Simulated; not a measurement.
Surface: Si(111) 1x1 surface, 6 top atoms, 3 bilayers, bottom bilayer H-capped and fixed, every top atom capped by H; cell 11.5 x 6.6 Å; two neighbouring H replaced by OH; about 9 Å thick over its heavy atoms, 18 atoms held. Calculation: PBE-D3(BJ) (plane waves to 420 eV, PAW). k mesh 1 x 2 x 1. The slab states were run without spin polarisation. No Hubbard U. A thicker slab, a larger cell or a denser mesh can move such energies by a tenth of an eV or more. Energies are static: no zero-point or thermal part. Relaxed states are local minima reached from one prepared geometry each.

Two relaxed structures of one slab, which carries what is left from the surface left by an earlier step (TiCl4 exchanges a ligand with a surface O-H group and HCl forms), after HCl has left. First:

```csv
atom,x (Å),y (Å),z (Å)
O(46),5.772,3.365,11.142
Ti(a0),5.824,3.387,12.902
Cl(a2),5.776,1.170,13.263
Cl(a3),3.912,4.497,13.303
Cl(a4),7.765,4.500,13.170
O(b0),6.000,3.374,15.244
H(b1),6.909,3.693,15.396
H(b2),6.004,2.427,15.476
```

Second:

| atom | x (Å) | y (Å) | z (Å) |
|---|---|---|---|
| O(46) | 5.808 | 3.395 | 11.136 |
| Ti(a0) | 5.645 | 3.223 | 12.878 |
| Cl(a2) | 5.449 | 1.101 | 13.434 |
| Cl(a3) | 3.865 | 4.381 | 13.558 |
| Cl(a4) | 9.490 | 5.867 | 13.132 |
| O(b0) | 7.160 | 3.900 | 13.655 |
| H(b1) | 8.460 | 5.053 | 13.252 |
| H(b2) | 7.422 | 3.646 | 14.556 |

Which bonds form, break or change markedly between them, and what is the energy change?


```json
[
 {"pair": "Ti(a0)-Cl(a4)", "first (Å)": "2.25", "second (Å)": "4.67", "change": "breaks"},
 {"pair": "Ti(a0)-O(b0)", "first (Å)": "2.35", "second (Å)": "1.83", "change": "tightens"},
 {"pair": "Cl(a4)-H(b1)", "first (Å)": "2.52", "second (Å)": "1.32", "change": "forms"},
 {"pair": "O(b0)-H(b1)", "first (Å)": "0.97", "second (Å)": "1.78", "change": "breaks"}
]
```
Energy change +0.46 eV.
